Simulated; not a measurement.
The reference is CdSe in the wurtzite structure (space group P6_3mc, No. 186; a = 4.3401 Å, c = 7.0788 Å).

Level of theory: r2SCAN/PAW, no SOC.

One change was made to it. Results:

```json
[
 {"quantity": "band gap", "base": "1.10 eV", "after": "zero"},
 {"quantity": "volume per atom", "base": "28.87 Å³", "after": "26.46 Å³"}
]
```

Problem. Name the change that was made.
A. Cd → Cu
B. Se → Ge

Solution. B, Se → Ge. For comparison, the volume per atom in the other runs: Se → As gives 26.66 Å³; Cd → Cu gives 20.11 Å³.

Whether these cells are dynamically stable was not tested. As relaxed here, CdGe, CdAs and CuSe are hypothetical phases, not in the database extracts checked. The final runs are not spin-polarised. CdGe (to P6_3/mmc) and CdAs changed shape or symmetry markedly on relaxing and may have left the parent's structure type.
